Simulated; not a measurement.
Unnamed-code run on a single layer of WSe₂ with vacuum along z (P3m1, 3 atoms in the cell): self-consistent single point.

Computed with LDA (PW92), default PAW files made with PBE (plane waves; the unnamed code).

The change in words: 1 x 1 x 1 supercell, one W atom moved by 0.02 angstrom along z; scf.occupations.method: fixed → fermi_dirac; scf.occupations.width: default → 0.05 eV. Reference geometry:
```yaml
crystal:
  lattice:
    - [3.30799, 0.00000, 0.00000]
    - [-1.65399, 2.86480, 0.00000]
    - [0.00000, 0.00000, 16.60817]
  atoms:
    - { symbol: W, position: [0.00000, 0.00000, 0.00000] }
    - { symbol: Se, position: [0.33333, 0.66667, 0.09979] }
    - { symbol: Se, position: [0.33333, 0.66667, 0.90021] }
```

Reference input (self-consistent single point, DFT, LDA (PW92), plane waves, default PAW files made with PBE): basis.ecutwfc = 420 eV; kpoints.mp_grid.grid = 9 9 2; hamiltonian.xc = lda; hamiltonian.pseudopotentials = {kind: paw} (the program's default PAW files); scf.occupations.method = fixed. This run's input differs from it in these lines:

Unnamed-code input:
```diff
@@ -6,3 +6,3 @@
   atoms:
-    - { symbol: W, position: [0.00000000, 0.00000000, 0.00000000] }
+    - { symbol: W, position: [0.00000000, 0.00000000, 0.00120400] }
     - { symbol: Se, position: [0.33333300, 0.66666700, 0.09979000] }
@@ -17,3 +17,3 @@
 scf:
-  occupations: { method: fixed }
+  occupations: { method: fermi_dirac, width: 0.05 }
 output:
```

The program printed (abridged):

```
SCF iter   1: F=—  HF=-20898.026843 eV  |F-HF|=—  |Δ(HF+E_count)|=         —  Δρ=4.40e-3  dr2=3.69e-2  ethr=1.77e-3  ⟨swp⟩=8.5  Hψ=3207  notcnv=0
all-band conjugate gradients solve this SCF's bands
preconditioner: auto → none
SCF iter   2: F=—  HF=-20898.043923 eV  |F-HF|=—  |Δ(HF+E_count)|=   1.71e-2  Δρ=5.20e-3  dr2=1.52e-1  ethr=8.02e-5  ⟨swp⟩=3.2  Hψ=1352  notcnv=0  defer=10
   [... lines left out ...]
SCF iter   5: F=—  HF=-20898.023374 eV  |F-HF|=—  |Δ(HF+E_count)|=   1.29e-3  Δρ=2.57e-4  dr2=4.52e-5  ethr=1.51e-5  ⟨swp⟩=2.0  Hψ=860  notcnv=0  defer=10
SCF iter   6: F=—  HF=-20898.023344 eV  |F-HF|=—  |Δ(HF+E_count)|=   3.01e-5  Δρ=6.91e-5  dr2=1.28e-5  ethr=9.83e-8  ⟨swp⟩=3.2  Hψ=1339  notcnv=0  defer=10
SCF iter   7: F=—  HF=-20898.023344 eV  |F-HF|=—  |Δ(HF+E_count)|=   4.05e-7  Δρ=2.31e-5  dr2=1.45e-6  ethr=2.78e-8  ⟨swp⟩=2.0  Hψ=829  notcnv=0  defer=10
SCF iter   8: F=-20898.023343 eV  HF=-20898.023343 eV  |F-HF|=1.72e-8  |Δ(HF+E_count)|=   3.48e-7  Δρ=5.62e-6  dr2=4.19e-8  ethr=2.17e-10  ⟨swp⟩=8.1  Hψ=3791  notcnv=0
SCF 1 converged in 8 iterations: F = -20898.023343 eV  dr2 = 4.19e-8
Free energy (F): -20898.023343 eV
Internal energy: -20898.023343 eV  (E = F + TS)
E sigma→0 (E₀):  -20898.023343 eV
Entropy (-TS):   -0.000000 eV (-0.000 meV/atom)
Fermi energy:    2.200759 eV
--- Forces (eV/Å), atoms counted from 1 ---
  atom   1  W     -0.00000000     0.00000000    -0.56821005
  atom   2  Se    -0.00000000    -0.00000000     0.01673371
  atom   3  Se     0.00000000    -0.00000000     0.55146356
--- Stress (GPa, compression-positive) ---
       -1.974066       0.000000      -0.000000
        0.000000      -1.974066       0.000000
       -0.000000      -0.000000      -0.913785
  P = ⅓ Tr σ = -1.6206 GPa (-16.206 kbar)
  The stress holds the Pulay correction. Without it, at fixed plane waves, as pw.x and ABINIT print it: P = -1.6349 GPa
```

The run converged in 8 iterations. Against the reference run the free energy rises by 1.9 meV/atom, the pressure, which is taken over the whole cell with its vacuum and so depends on the cell's height, hardly changes (-1.63 to -1.62 GPa), the largest force goes from 0.274 to 0.568 eV/Å and the gap on the mesh stays at 1.532 eV.

The starting cell comes from a database of computed structures (which also holds hypothetical and non-ambient phases and stackings), without a prior relaxation at this level. Its lattice was rescaled by up to half a per cent. For this run, on top of that: 1 x 1 x 1 supercell, one W atom moved by 0.02 angstrom along z. Spin-orbit coupling is off. The unnamed code's pressure includes its estimate of the finite-basis (Pulay) stress.
